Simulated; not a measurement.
(InP)4/(MgS)4 wurtzite (10-10) superlattice on InP (InP and MgS held in this type, which need not be the stable form)

A (10-10) superlattice of 4 layers of InP and 4 of MgS (both in the wurtzite type), in-plane lattice that of InP; the cell holds In8P8Mg8S8 (InP and MgS held in this type, which need not be the stable form). Offsets are the edge of MgS less that of InP.

Levels used, each named beside its values: PBE (plane waves to 420 eV, PAW); HSE06 (plane waves to 420 eV, PAW). Geometries and values that name no level are of the first. Spin–orbit coupling is left out; PBE gaps are too small against experiment. Its k-point mesh 6×4×1, Fermi–Dirac width 0.01 eV. HSE06 ran on meshes of its own (5×3×3); its edges and gaps are taken over the mesh and over extra points off it, mostly where PBE has its edges.

- period = 28.06 Å
- in-plane lattice vector = 4.208 Å
- strain of bulk MgS held on this lattice, in plane and along the normal = +3.78 and +6.30 %, then -4.46 %
- PBE gap of the superlattice over the mesh and listed points off it = 0.86 eV
- valence offset, MgS less InP (PBE) = -1.47 eV
- valence offset, MgS less InP (HSE06 edges on the PBE line-up) = -1.78 eV

```xyz
32
Lattice="4.2077 0.0000 0.0000 0.0000 6.9016 0.0000 0.0000 0.0000 28.0578" Properties=species:S:1:pos:R:3 pbc="T T T"
In     0.0000     0.0344     0.0849
P      0.0000     2.5867    -0.0210
In     2.1039     3.3535     1.2306
P      2.1039     5.9612     1.1954
In     2.1039    -0.0574     3.6303
P      2.1039     2.5273     3.6705
In     0.0000     3.3881     4.8787
P      0.0000     5.9743     4.8392
In     0.0000    -0.0627     7.2694
P      0.0000     2.5235     7.3089
In     2.1039     3.3934     8.5179
P      2.1039     5.9781     8.4776
In     2.1039    -0.0973    10.9176
P      2.1039     2.5104    10.9528
In     0.0000     3.4852    12.0632
P      0.0000     6.0374    12.1691
Mg     0.0000     0.0532    14.5313
S      0.0000     2.6186    14.5426
Mg     2.1039     3.5429    15.5925
S      2.1039     6.0753    15.5926
Mg     2.1039     0.0721    17.8932
S      2.1039     2.6301    17.9037
Mg     0.0000     3.5256    18.9575
S      0.0000     6.0802    18.9382
Mg     0.0000     0.0748    21.2485
S      0.0000     2.6294    21.2677
Mg     2.1039     3.5229    22.3128
S      2.1039     6.0809    22.3022
Mg     2.1039     0.0921    24.6135
S      2.1039     2.6245    24.6134
Mg     0.0000     3.5040    25.6746
S      0.0000     6.0694    25.6634
```
